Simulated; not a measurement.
A thermal frame of KZnF3 (cubic perovskite), cell K8Zn8F24, with the crystal as the starting point [in the run: it stayed crystalline]. Calculation: PBE (plane waves, PAW).

```yaml
plane_wave_cutoff: 420 eV
k-points: Γ only
spin: not polarised; no spin-orbit coupling
```

A check of the k-sampling: on the last frame of the same run a denser mesh moved the PBE forces by 0.005 eV/Å rms, the static pressure by 0.00 GPa and the free energy by 0 meV/atom.

```xyz
40
Lattice="8.3094 0.0000 0.0000 0.0000 8.3094 0.0000 0.0000 0.0000 8.3094" Properties=species:S:1:pos:R:3:forces:R:3 pbc="T T T"
F     2.0608    0.0257    1.6484  -0.077  -0.674   0.162
F    -0.0805    2.0344    1.9085  -0.239  -0.008  -0.231
F     2.0965    2.1100   -0.2674  -0.062   0.293  -0.043
K    -0.0598   -0.1982   -0.3457   0.064   0.336  -0.018
Zn    1.9976    2.0644    1.7264  -0.463  -0.370   0.445
F     2.0620   -0.0754    6.2596  -0.606  -0.627  -0.399
F    -0.0609    1.8235    6.2370  -0.144   0.494  -0.390
F     1.7870    1.9078    3.9266  -0.035   0.131  -0.313
K    -0.1506   -0.0410    3.6238   0.419   0.009   0.619
Zn    1.9527    1.9675    5.9068   0.482  -0.348   0.445
F     2.0703    4.1640    1.9329  -0.317  -0.451  -0.060
F    -0.0022    6.4281    1.7874  -0.638  -0.357   0.036
F     1.8698    6.0064   -0.2573   0.090  -0.001  -0.012
K    -0.0888    4.1173   -0.0390  -0.075  -0.302  -0.354
Zn    1.9542    6.1123    1.7587   0.857   0.851   0.442
F     2.1594    4.0305    5.9377  -0.249  -0.224   0.095
F    -0.0615    5.8957    5.9877  -0.043   0.065   0.031
F     1.9587    6.1286    4.0341   0.048   0.251  -0.887
K    -0.2467    3.7541    4.0377   0.260   0.445  -0.043
Zn    1.9718    6.1019    5.9850   0.253   0.367   0.248
F     6.0938   -0.0768    2.1394   0.114  -0.141  -0.723
F     3.9560    2.0530    1.9563   0.747   0.150   0.006
F     6.0190    1.9852   -0.1945  -0.059  -0.041   0.462
K     3.9717    0.0293   -0.4508   0.316  -0.125   0.284
Zn    5.9999    1.9968    1.9229   0.331   0.208  -0.657
F     6.2609   -0.0605    5.9680   0.053  -0.086  -0.088
F     3.9949    1.6246    5.7352   0.214   0.705   0.299
F     5.9829    1.9446    3.9710   0.462   0.288  -0.596
K     4.2258   -0.1643    3.8178  -0.588  -0.060   0.363
Zn    6.1995    2.0168    5.9526  -0.573  -1.152   0.807
F     6.3533    4.0954    1.9192  -0.216   0.305  -0.120
F     4.0957    6.1076    1.7778   0.203   0.065   0.003
F     6.2565    6.2759   -0.3530  -0.009  -0.222   0.996
K     3.9860    4.1990   -0.2967   0.196  -0.161   0.027
Zn    6.2578    6.1962    1.8190  -0.770  -0.286   0.115
F     6.0842    3.9255    6.0672   0.031   0.693  -0.048
F     4.0921    6.1233    6.1019   0.096   0.016  -0.131
F     6.1440    6.0821    4.0128   0.083  -0.061  -0.641
K     3.8566    4.1148    4.0042   0.353  -0.061  -0.137
Zn    6.2468    6.1509    5.9766  -0.508   0.086   0.007
```

Task: At which temperature was this frame sampled?
A) 180 K
B) 110 K
C) 530 K
D) 310 K

Result: D, 310 K. The rms force component is 0.38 eV/Å.
